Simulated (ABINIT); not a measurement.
Worked example: self-consistent single point of MgO (I4mm, 2 atoms in the cell) in ABINIT.

Computed with PBE, PAW (JTH v2.0 PBE PAW) (plane waves; ABINIT 10.0.3).

```
MgO
1.0
    0.00000     2.09869     2.09869
    2.09869     0.00000     2.09869
    2.09869     2.09869     0.00000
Mg O
1 1
Direct
  0.01191   0.01191   0.98809
  0.50000   0.50000   0.50000
```

Reference input (self-consistent single point, DFT, PBE, plane waves, PAW (JTH v2.0 PBE PAW)): pseudos = [Mg.GGA_PBE-JTH.xml, O.GGA_PBE-JTH.xml]; ecut = 48 Ry; pawecutdg = 96 Ry; pawxcdev = 0; ixc = 11; occopt = 3; tsmear = 0.00073499 Ha; ngkpt = 6 6 6; nshiftk = 1; shiftk = 0 0 0; potentials = JTH v2.0 PBE PAW; nband = 13. This run's input differs from it in these lines:

```diff
@@ -23,5 +23,6 @@
 kptopt 1
-ngkpt 6 6 6
+ngkpt 17 17 17
 nshiftk 1
-shiftk 0 0 0
+shiftk 0.5 0.5 0.5
+chksymbreak 0
 nstep 80
```

Output (repeated stretches shortened):

```
 Symmetries : space group I4 m m (#107); Bravais tI (body-center tetrag.)

 -outvars: echo values of preprocessed input variables --------
            acell      1.8897261329E+00  1.8897261329E+00  1.8897261329E+00 Bohr
      chksymbreak           0
             ecut      2.40000000E+01 Hartree
           enunit           2
              ixc          11
         kptrlatt       17    0    0      0   17    0      0    0   17
          kptrlen      9.53476616E+01
            natom           2
            nband          13
            ngfft          27      27      27
          ngfftdg          36      36      36
             nkpt        1305
            nstep          80
             nsym           8
           ntypat           2
[... 478179 characters left out ...]
 2.000000  2.000000  2.000000  2.000000  2.000000  2.000000
                       2.000000  2.000000  0.000000  0.000000  0.000000  0.000000
                       0.000000
   [... 1971 lines left out ...]
           occopt           3
        pawecutdg      4.80000000E+01 Hartree
         pawxcdev           0
            rprim      0.0000000000E+00  2.0986850000E+00  2.0986850000E+00
                       2.0986850000E+00 -0.0000000000E+00  2.0986850000E+00
                       2.0986850000E+00  2.0986850000E+00 -0.0000000000E+00
           shiftk      5.00000000E-01  5.00000000E-01  5.00000000E-01
          spgroup         107
           tolvrs      1.00000000E-10
           tsmear      7.34990000E-04 Hartree
            typat      1  2
           useylm           1
             xred      1.1912000000E-02  1.1912000000E-02  9.8808800000E-01
                       5.0000000000E-01  5.0000000000E-01  5.0000000000E-01
            znucl       12.00000    8.00000
```

The run converged in 14 iterations. Against the reference run the free energy stays essentially unchanged (within 1 meV/atom), the pressure stays at 6.74 GPa, the largest force stays at 0.292 eV/Å and the gap on the mesh goes from 4.831 to 4.900 eV.

The starting cell has typed, rounded lattice constants, without a prior relaxation at this level. Its lattice was rescaled by up to half a per cent. One atom was moved a little off its site on purpose. Another mesh or the band path of this cell gives a smaller gap, so this value is not converged in the mesh.

Cost on one core of a shared machine: roughly 6 min.
